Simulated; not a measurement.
GaP/GaP0.25As0.75 wurtzite (0001) superlattice on GaP (GaP held in this type, which need not be the stable form; the alloy is one fixed pattern in a 16-atom cell, repeated, and so ordered), space group P3m1. The period holds six (0001) bilayers of GaP and six of the alloy, with a and b held at those of GaP and c and the atoms relaxed.

GaP/GaP0.25As0.75 wurtzite (0001) superlattice on GaP (GaP held in this type, which need not be the stable form; the alloy is one fixed pattern in a 16-atom cell, repeated, and so ordered): a = b = 7.7632 Å, c = 39.2204 Å, α = β = 90.00°, γ = 120.00°

These are PBE (plane waves to 420 eV, PAW) values and carry that method's errors. Scalar-relativistic, without spin–orbit coupling; PBE gaps are too small against experiment. Its k-point mesh 5×5×1, Fermi–Dirac width 0.01 eV.

Problem. List the levels next to the gap at Γ of this cell's own (folded) zone, from the top of the valence band (the table ends after a fixed count of bands, which can cut a degenerate set).

Solution. 
| band | E − E_v (eV) |
|---|---|
| v4 | -0.153 |
| v3 | -0.153 |
| v2 | 0.000 |
| v1 | 0.000 |
| c1 | 0.878 |
| c2 | 0.886 |
| c3 | 0.965 |
| c4 | 0.965 |
